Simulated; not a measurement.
Consider BAs in the zinc blende structure (space group F-43m, No. 216; a = 4.809 Å).

Level of theory: PBE (PAW; 420 eV plane waves; scalar-relativistic without spin-orbit coupling), earlier PAW set.

One change was made to it. Results:

```tsv
quantity	base	after
band gap	1.21 eV	0.14 eV
lattice parameter a	4.809 Å	5.524 Å
```

**Question.** Which of these changes matches the shifts?
A. As → Bi
B. B → Ir
C. B → Si

**Answer.** A, As → Bi. For comparison, the band gap in the other runs: B → Si gives zero; B → Ir gives zero.

With Bi present, leaving out spin-orbit coupling can change the band edges. Stability against distortions was not tested. As relaxed here, BiB, SiAs and IrAs are hypothetical phases, not in the database extracts checked. All final runs are without spin polarisation. An odd electron count without spin: SiAs. A zero or small gap of BiB can be the functional's error rather than a property of the material.
